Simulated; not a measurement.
**A computed series for hypothetical P6_3/mmc SnS2: element substitutions**

Take SnS₂ in the 2H-MoS2 type structure (space group P6_3/mmc, No. 194; a = 3.5888 Å, c = 11.8890 Å; a hypothetical phase, not in the database extracts checked; layered, stacked along the Cartesian z axis) as the base.

Each row replaces one element on all its sites; cell and atoms are relaxed.

Computed with DFT with PBE-D3(BJ), PAW potentials and a 420 eV plane-wave cutoff, no SOC, earlier PAW set.

```csv
change,lattice parameter a,c/a ratio
base,3.589 Å,3.313
Sn → Si,3.210 Å,3.666
Sn → C,2.771 Å,4.312
Sn → Zn,3.769 Å,2.559
```

No phonon test of stability was made. As relaxed here, SiS2, CS2 and ZnS2 are hypothetical phases, not in the database extracts checked. The final runs are not spin-polarised. CS2 and ZnS2 changed shape or symmetry markedly on relaxing and may have left the parent's structure type.
